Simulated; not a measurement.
```xyz
36
Lattice="4.7104 0.0000 0.0000 0.0000 6.6520 0.0000 0.0000 0.0000 42.0504" Properties=species:S:1:pos:R:3 pbc="T T T"
Sn     0.0000    -0.1768     0.1203
Sn     2.3552     1.4789    -0.1023
Sn     2.3552     3.1492     2.2319
Sn     0.0000     4.8049     2.4545
Cd     0.0000    -0.0600     4.6273
Te     2.3552     1.6619     4.7353
Cd     2.3552     3.4021     7.0685
Te     0.0000     5.0406     7.0667
Cd     0.0000     0.0436     9.4068
Te     2.3552     1.6941     9.3750
Cd     2.3552     3.3616    11.7172
Te     0.0000     5.0117    11.7241
Cd     0.0000     0.0323    14.0563
Te     2.3552     1.6822    14.0434
Cd     2.3552     3.3531    16.3788
Te     0.0000     5.0028    16.3790
Cd     0.0000     0.0248    18.7102
Te     2.3552     1.6744    18.7055
Cd     2.3552     3.3491    21.0364
Te     0.0000     4.9987    21.0372
Cd     0.0000     0.0231    23.3662
Te     2.3552     1.6727    23.3653
Cd     2.3552     3.3508    25.6924
Te     0.0000     5.0004    25.6971
Cd     0.0000     0.0271    28.0238
Te     2.3552     1.6768    28.0236
Cd     2.3552     3.3583    30.3462
Te     0.0000     5.0082    30.3592
Cd     0.0000     0.0356    32.6853
Te     2.3552     1.6857    32.6785
Cd     2.3552     3.3696    34.9957
Te     0.0000     5.0201    35.0275
Cd     0.0000     0.0761    37.3341
Te     2.3552     1.7146    37.3359
Cd     2.3552     3.2660    39.7753
Te     0.0000     4.9879    39.6673
```

Calculation: PBE (plane waves to 420 eV, PAW). Spin–orbit coupling is left out; with elements this heavy it can move edges by tenths of an eV. Its k-point mesh 7×5×1, Fermi–Dirac width 0.01 eV.

Q: This cell holds two materials in layers. Name them, and give its gap.

A: A (110) superlattice of 2 layers of Sn and 16 of CdTe (Sn in the diamond structure, CdTe in zinc blende), in-plane lattice that of Sn; the cell holds Sn4Cd16Te16; the substrate's cell, relaxed on its own mesh, departs from cubic by 0.1 %.
* **strain of bulk CdTe held on this lattice, in plane and along the normal**: +0.66 and +0.52 %, then -0.49 %
* **PBE gap of the superlattice over the mesh and listed points off it**: under 0.05 eV
